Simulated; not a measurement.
**CaTiO3: pressure 3 GPa**

Consider CaTiO₃ in the cubic perovskite structure (space group Pm-3m, No. 221; a = 3.852 Å; a model cell).

Perturbation: a hydrostatic pressure of 3 GPa.

Method: r2SCAN/PAW, without spin-orbit coupling. Settings: 9×9×9 k-points, 0.05 eV Fermi–Dirac smearing.

The volume per atom shrinks by 0.17 Å³ (11.43 Å³ → 11.26 Å³) and the lattice parameter a shrinks by 0.019 Å, from 3.852 Å to 3.833 Å. The shortest interatomic distance drops by 0.010 Å to 1.916 Å and the band gap goes up by 0.03 eV, from 2.33 eV to 2.36 eV. The gap character remains indirect, R → Γ and the smallest direct gap goes up by 0.02 eV, from 2.80 eV to 2.82 eV. The mean gap deformation potential ΔEg/Δln V amounts to -2.1 eV and the width of the top valence band is nearly the same (1.10 eV against 1.11 eV).

Load acts through the strain it causes; cell and atoms are relaxed under it. Stability against distortions was not tested. The final runs are not spin-polarised. Many cubic perovskites are stable only at high temperature; tilts and polar distortions were not tested.
